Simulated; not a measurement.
Where the default PAW files enter, the runs use the earlier of the program's two default sets.

## Evanescent states of Bi₂Se₃ (R-3m, 5 atoms a cell, 28.2 Å³ an atom) along the normal of (101)

The numbers are results of r2SCAN (plane waves, PAW), not measurements.

The plane's indices refer to the reduced 5-atom cell with vectors (4.14, 0, 0), (2.07, 9.55, 0.05) and (2.07, 0.43, 3.56) Å, not to the hexagonal axes.

No gap correction and no spin-orbit coupling, which in Bi₂Se₃ inverts the band edges at Γ.

Energies count from the valence-band top; κ is the least over a 8×4 mesh across the current.

```
E (eV)  κ (1/Å)  where
------  -------  -----
0.03      0.029      Γ
0.07      0.049      Γ
0.12          …      Γ
0.17          …      Γ
0.23          …      Γ
0.28          …      Γ
0.33          …      Γ
0.38      0.038      Γ
0.42      0.009      Γ
```

Q: What belongs in the gaps?

A: 
- 0.12, κ (1/Å): 0.061
- 0.17, κ (1/Å): 0.070
- 0.23, κ (1/Å): 0.070
- 0.28, κ (1/Å): 0.062
- 0.33, κ (1/Å): 0.052
